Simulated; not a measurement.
Run on Cs2GaAgBr6 (Fm-3m, 10 atoms in the cell): zone-centre phonon calculation.

Computed with LDA (PW92), default PAW files made with PBE (plane waves).

```
Cs2GaAgBr6
1.0
    0.00000     5.49383     5.49383
    5.49383     0.00000     5.49383
    5.49383     5.49383     0.00000
Cs Ga Ag Br
2 1 1 6
Direct
  0.75000   0.75000   0.75000
  0.25000   0.25000   0.25000
  0.00000   0.00000   0.00000
  0.50000   0.50000   0.50000
  0.76259   0.23741   0.23741
  0.23741   0.76259   0.76259
  0.23741   0.76259   0.23741
  0.76259   0.23741   0.76259
  0.23741   0.23741   0.76259
  0.76259   0.76259   0.23741
```

Reference input (self-consistent single point, DFT, LDA (PW92), plane waves, default PAW files made with PBE): kpoints.mp_grid.grid = 3 3 3; hamiltonian.xc = lda; hamiltonian.pseudopotentials = {kind: paw} (the program's default PAW files); scf.occupations.method = gaussian; scf.occupations.width = 0.272 eV. This run's input differs from it in these lines:

```diff
@@ -24,6 +24,4 @@
   occupations: { method: gaussian, width: 0.272 }
-output:
-  forces: true
-  eigenvalues: true
-  stress: true
+phonons:
+  method: dfpt
```

Log, with long lists cut:

```
SCF iter   1: F=—  HF=-38348.718562 eV  |F-HF|=—  |Δ(HF+E_count)|=         —  Δρ=5.48e-3  dr2=7.72e-2  ethr=1.77e-3  ⟨swp⟩=10.2  Hψ=2663  notcnv=0
all-band conjugate gradients solve this SCF's bands
preconditioner: auto → Resta (q_TF=auto, 2.203 Å⁻¹)
SCF iter   2: F=—  HF=-38348.708184 eV  |F-HF|=—  |Δ(HF+E_count)|=   1.04e-2  Δρ=2.58e-3  dr2=1.88e-2  ethr=8.40e-5  ⟨swp⟩=2.0  Hψ=1101  notcnv=0
   [... lines left out ...]
SCF iter  10: F=—  HF=-38348.703653 eV  |F-HF|=—  |Δ(HF+E_count)|=  1.75e-10  Δρ=1.11e-7  dr2=4.77e-11  ethr=1.00e-12  ⟨swp⟩=2.0  Hψ=831  notcnv=0
SCF iter  11: F=-38348.703653 eV  HF=-38348.703653 eV  |F-HF|=2.18e-11  |Δ(HF+E_count)|=    0.00e0  Δρ=2.26e-8  dr2=2.66e-12  ethr=1.00e-12  ⟨swp⟩=15.3  Hψ=3414  notcnv=0
the last iteration of the SCF fills more bands at one k-point than at another …
SCF 1 converged in 11 iterations: F = -38348.703653 eV  dr2 = 2.66e-12
DFPT response loops at q = (0, 0, 0) (fractional): preconditioner auto → Kerker (q_TF=auto, 2.203 Å⁻¹) (partly filled bands, converged f_vac=0.025) …
Free energy (F): -38348.703653 eV
Internal energy: -38348.674896 eV  (E = F + TS)
E sigma→0 (E₀):  -38348.689275 eV
Entropy (-TS):   -0.028756 eV (-2.876 meV/atom)
Fermi energy:    3.407112 eV
--- Phonons (Γ-DFPT): 5 representative perturbations + reference (Σ response iterations 31) ---
  ASR residual: 4.899e-5 → 0.000e0 eV/Å²; symmetrization residual: 8.287e-6 eV/Å²
  ASR residual per site (eV/Å²): 2.16e-5 2.16e-5 6.23e-6 1.84e-5 4.90e-5 4.90e-5 4.90e-5 4.90e-5 4.90e-5 4.90e-5
  Γ frequencies (cm⁻¹): -50.90 -50.90 0.00 0.00 0.00 18.24 18.24 18.24 26.40 26.40 26.40 33.52 33.52 33.52 35.68 35.68 35.68 54.04 54.04 54.04 76.75 76.75 76.75 98.91 98.91 98.91 131.84 131.84 131.84 137.65
  non-analytic LO–TO correction: not included (Born effective charges unavailable; polar crystals: no LO–TO splitting at Γ)
```

The run converged in 11 iterations. 

Summary of the result:
- Free energy E − TS (on the zero of these files): -38348.7037 eV
- Fermi level (on the code's own zero): 3.41 eV
- Zone-centre frequencies (cm⁻¹; negative means imaginary): -51, -51, 0, 0, 0, 18, 18, 18, 26, 26, 26, 34, 34, 34, 36, 36, 36, 54, 54, 54, 77, 77, 77, 99, 99, 99, 132, 132, 132, 138

LDA leaves no gap here: at Γ one band more lies below the Fermi level than at the other k-points of the mesh. The frequencies, the imaginary pair included, belong to this metallic state with 0.272 eV smearing on a coarse 3×3×3 mesh, and their convergence with mesh and smearing wasn't tested.

The starting cell comes from a database of computed structures (which also holds hypothetical and non-ambient phases and stackings), without a prior relaxation at this level.

Cost on one core of a shared machine: roughly 3 min.

Keys are those of the program.
